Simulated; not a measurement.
Several settings converged on a (100) slab of MgF2 (cut from a parent of space group no. 58; 12 atoms in the cell)

```yaml
crystal:
  lattice:
    - [4.75863, 0.00000, 0.00000]
    - [0.00000, 3.10779, 0.00000]
    - [0.00000, 0.00000, 22.99999]
  atoms:
    - { symbol: Mg, position: [0.50000, 0.50000, 0.34781] }
    - { symbol: Mg, position: [0.00000, 0.00000, 0.44927] }
    - { symbol: F, position: [0.17982, 0.50000, 0.40581] }
    - { symbol: F, position: [0.82018, 0.50000, 0.49273] }
    - { symbol: F, position: [0.32018, 0.00000, 0.30435] }
    - { symbol: F, position: [0.67982, 0.00000, 0.39127] }
    - { symbol: Mg, position: [0.50000, 0.50000, 0.55073] }
    - { symbol: Mg, position: [0.00000, 0.00000, 0.65219] }
    - { symbol: F, position: [0.17982, 0.50000, 0.60873] }
    - { symbol: F, position: [0.82018, 0.50000, 0.69565] }
    - { symbol: F, position: [0.32018, 0.00000, 0.50727] }
    - { symbol: F, position: [0.67982, 0.00000, 0.59419] }
```

Base method: PBEsol, default PAW files made with PBE (plane waves).

Base settings: basis.ecutwfc = 30.9 Ry; kpoints.mp_grid.grid = 3 5 1; hamiltonian.xc = pbesol; hamiltonian.pseudopotentials = {kind: paw} (the program's default PAW files); scf.occupations.method = fermi_dirac; scf.occupations.width = 0.0037 Ry.

The count of work is k-points × plane waves × bands × iterations; it is no time. Core times come from one kind of shared machine, to one figure; runs under 30 s give none.

**The k-point mesh**

Only quantities that move along the ladder and can be compared are tabulated.

| kpoints.mp_grid.grid | free energy less the last step's (meV/atom) | largest difference of a force vector from the last step's (eV/Å) | gap on the mesh (eV) | count of work / last | core time / last (rough) |
|---|---|---|---|---|---|
| 2 2 1 | 21.00 | 0.041 | 5.524 | 0.052 | – |
| 2 3 1 | 1.42 | 0.004 | 5.577 | 0.052 | – |
| 3 4 1 | 0.12 | 0.000 | 5.551 | 0.089 | – |
| 3 5 1 | 0.04 | 0.000 | 5.562 | 0.078 | – |
| 4 6 1 | 0.03 | 0.000 | 5.551 | 0.16 | – |
| 5 7 1 | 0.00 | 0.000 | 5.557 | 0.16 | – |
| 5 8 1 | 0.00 | 0.000 | 5.551 | 0.22 | – |
| 6 9 1 | 0.03 | 0.000 | 5.554 | 0.30 | 0.3 |
| 7 11 1 | 0.01 | 0.000 | 5.553 | 0.31 | 0.3 |
| 8 12 1 | 0.01 | 0.000 | 5.551 | 0.45 | 0.4 |
| 10 14 1 | 0.01 | 0.000 | 5.551 | 0.62 | 0.6 |
| 11 17 1 | 0.01 | 0.000 | 5.552 | 0.70 | 0.7 |
| 13 20 1 | 0.00 | 0.000 | 5.551 | 1.0 | 1 |

Coarsest kpoints.mp_grid.grid that holds the forces within 0.02 eV/Å of the last step, with all finer ones: 2 3 1, at 0.052 of the last step's count of work; the step before is off by 0.041 eV/Å.

Coarsest kpoints.mp_grid.grid that holds the free energy within 2 meV/atom of the last step, with all finer ones: 2 3 1, at 0.052 of the last step's count of work; the step before is off by 21 meV/atom.

The gap on the mesh jumps up and down from mesh to mesh; it is no smooth measure of convergence.

**The depth of the slab**

On a (100) slab of MgF2 (cut from a parent of space group no. 58; 6 atoms in the cell), and deeper slabs.

The mesh stays at the base's, so the ladder's end is converged at best in this setting alone.

Only quantities that move along the ladder and can be compared are tabulated.

| atoms | gap on the mesh (eV) | count of work / last | core time / last (rough) |
|---|---|---|---|
| 6 | 5.549 | 0.064 | – |
| 12 | 5.562 | 0.16 | – |
| 18 | 5.587 | 0.33 | – |
| 24 | 5.600 | 0.52 | 0.4 |
| 30 | 5.608 | 0.74 | 0.7 |
| 36 | 5.614 | 1.0 | 1 |

State of the gap on the mesh at the end of the ladder: still drifting one way, by 0.014 eV over the last two steps, so the last step is no safe reference.

On the base run: the starting cell comes from a database of computed structures (which also holds hypothetical and non-ambient phases and stackings), without a prior relaxation at this level. The slab is cut from that crystal, and its faces are unrelaxed. Its lattice was rescaled by up to half a per cent. Spin polarisation is off, though cut faces can carry moments; a gap of a slab can lie between surface states. In the base run, forces exceed 1 eV/Å.

Keys are those of the program.
